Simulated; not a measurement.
SnSe2 on SnSe2 on SnSe2 (SnSe2 octahedral (1T); facing atoms over hollows or bridges), space group P3m1.

```yaml
crystal:
  lattice:
    - [3.82388, 0.00000, 0.00000]
    - [-1.91194, 3.31158, 0.00000]
    - [0.00000, 0.00000, 33.74000]
  atoms:
    - { symbol: Se, position: [0.66667, 0.33333, 0.27369] }
    - { symbol: Sn, position: [0.00000, 0.00000, 0.32114] }
    - { symbol: Se, position: [0.33333, 0.66667, 0.36863] }
    - { symbol: Se, position: [0.66667, 0.33333, 0.45258] }
    - { symbol: Sn, position: [0.33333, 0.66667, 0.50015] }
    - { symbol: Se, position: [0.00000, 0.00000, 0.54755] }
    - { symbol: Se, position: [0.66667, 0.33333, 0.63126] }
    - { symbol: Sn, position: [0.00000, 0.00000, 0.67882] }
    - { symbol: Se, position: [0.33333, 0.66667, 0.72618] }
```

All values below come from PBE+D3(BJ) (plane waves to 420 eV, PAW). Scalar-relativistic, without spin–orbit coupling. Its k-point mesh 9×9×1, Fermi–Dirac width 0.01 eV. A dipole correction is on.

Question: List the levels next to the gap at Γ of this cell's own (folded) zone, from the top of the valence band (the table ends after a fixed count of bands, which can cut a degenerate set).

Answer: 
| band | E − E_v (eV) |
|---|---|
| v4 | -0.170 |
| v3 | -0.170 |
| v2 | -0.094 |
| v1 | -0.094 |
| c1 | 1.141 |
| c2 | 1.779 |
| c3 | 2.377 |
| c4 | 3.047 |
